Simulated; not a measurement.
Worked example: self-consistent single point of SrZn2Ge2 (I4/mmm, 5 atoms in the cell) in the unnamed code.

Method of the run: LDA (PW92), PAW files made with PBE (plane waves; the unnamed code).

```yaml
crystal:
  lattice:
    - [-2.15190, 2.15190, 5.15935]
    - [2.15190, -2.15190, 5.15935]
    - [2.15190, 2.15190, -5.15935]
  atoms:
    - { symbol: Sr, position: [0.00000, 0.00000, 0.00000] }
    - { symbol: Zn, position: [0.25000, 0.75000, 0.50000] }
    - { symbol: Zn, position: [0.75000, 0.25000, 0.50000] }
    - { symbol: Ge, position: [0.62041, 0.62041, 0.00000] }
    - { symbol: Ge, position: [0.37959, 0.37959, 0.00000] }
```

Reference input (self-consistent single point, DFT, PBEsol, plane waves, PAW files made with PBE): kpoints.mp_grid.grid = 6 6 6; hamiltonian.xc = pbesol; hamiltonian.pseudopotentials = {kind: paw} (an earlier, softer set of the program's PAW files); scf.occupations.method = fermi_dirac; scf.occupations.width = 0.1 eV. This run's input differs from it in these lines:

Unnamed-code input:
```diff
@@ -15,3 +15,3 @@
 hamiltonian:
-  xc: pbesol
+  xc: lda
   pseudopotentials: { paw: { folder: ./paw }, kind: paw }
```

The program printed (abridged):

```
SCF iter   1: F=—  HF=-18371.629927 eV  |F-HF|=—  |Δ(HF+E_count)|=         —  Δρ=5.36e-2  dr2=4.02e0  ethr=3.10e-3  ⟨swp⟩=8.8  Hψ=6088  notcnv=0
all-band conjugate gradients solve this SCF's bands
preconditioner: auto → Kerker (q_TF=auto, 2.538 Å⁻¹)
SCF iter   2: F=—  HF=-18370.809379 eV  |F-HF|=—  |Δ(HF+E_count)|=   8.21e-1  Δρ=2.59e-2  dr2=1.03e0  ethr=3.10e-3  ⟨swp⟩=3.3  Hψ=2327  notcnv=0  defer=2
   [... lines left out ...]
SCF iter   7: F=—  HF=-18370.422071 eV  |F-HF|=—  |Δ(HF+E_count)|=   2.14e-4  Δρ=5.40e-4  dr2=1.97e-4  ethr=1.07e-6  ⟨swp⟩=2.1  Hψ=1703  notcnv=0  defer=5
SCF iter   8: F=—  HF=-18370.422023 eV  |F-HF|=—  |Δ(HF+E_count)|=   4.78e-5  Δρ=9.58e-5  dr2=4.28e-6  ethr=3.18e-7  ⟨swp⟩=2.0  Hψ=1590  notcnv=0  defer=5
SCF iter   9: F=—  HF=-18370.422058 eV  |F-HF|=—  |Δ(HF+E_count)|=   3.47e-5  Δρ=3.07e-5  dr2=5.12e-7  ethr=6.90e-9  ⟨swp⟩=2.0  Hψ=1993  notcnv=0  defer=5
SCF iter  10: F=-18370.422058 eV  HF=-18370.422058 eV  |F-HF|=4.65e-9  |Δ(HF+E_count)|=   1.29e-7  Δρ=4.15e-6  dr2=2.56e-8  ethr=1.61e-10  ⟨swp⟩=8.7  Hψ=5864  notcnv=0
SCF 1 converged in 10 iterations: F = -18370.422058 eV  dr2 = 2.56e-8
Free energy (F): -18370.422058 eV
Internal energy: -18370.385450 eV  (E = F + TS)
E sigma→0 (E₀):  -18370.403754 eV
Entropy (-TS):   -0.036607 eV (-7.321 meV/atom)
Fermi energy:    10.980565 eV
--- Forces (eV/Å), atoms counted from 1 ---
  atom   1  Sr     0.00000000     0.00000000     0.00000000
  atom   2  Zn     0.00000000    -0.00000000     0.00000000
  atom   3  Zn    -0.00000000    -0.00000000     0.00000000
  atom   4  Ge     0.00000000     0.00000000     0.08006145
  atom   5  Ge     0.00000000     0.00000000    -0.08006145
--- Stress (GPa, compression-positive) ---
       -0.498784      -0.000000       0.000000
       -0.000000      -0.498784       0.000000
       -0.000000       0.000000       0.174998
  P = ⅓ Tr σ = -0.2742 GPa (-2.742 kbar)
  The stress holds the Pulay correction. Without it, at fixed plane waves, as pw.x and ABINIT print it: P = -0.3106 GPa
```

The run converged in 10 iterations. Against the reference run the pressure goes from 2.45 to -0.27 GPa and the largest force goes from 0.003 to 0.080 eV/Å.

The starting cell comes from a database of computed structures (which also holds hypothetical and non-ambient phases and stackings), without a prior relaxation at this level. Its lattice was rescaled by a random factor within 2.5 % of one. The unnamed code's pressure includes its estimate of the finite-basis (Pulay) stress.
